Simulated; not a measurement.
## Response to strain in AgCl

The reference is AgCl in the rock salt structure (space group Fm-3m, No. 225; a = 5.611 Å). Axes: x, y, z lie along the cube axes.

Strains are applied to the cell and any free atomic positions relax; under biaxial strain the out-of-plane vector relaxes too.

All numbers come from PBE, PAW, 420 eV (spin-orbit coupling left out).

Candidates:
(a) biaxial strain −2.50 %, plane normal [111], relaxed out of plane
(b) biaxial strain +2.08 %, plane normal [111], relaxed out of plane
(c) biaxial strain −0.42 %, plane normal [111], relaxed out of plane

Before the change:

- Smallest direct gap: 2.88 eV

Problem. Order them by smallest direct gap, lowest first.

Solution. (b) biaxial strain +2.08 %, plane normal [111], relaxed out of plane (2.80 eV), (c) biaxial strain −0.42 %, plane normal [111], relaxed out of plane (2.90 eV), (a) biaxial strain −2.50 %, plane normal [111], relaxed out of plane (2.92 eV)

Whether these cells are dynamically stable was not tested.
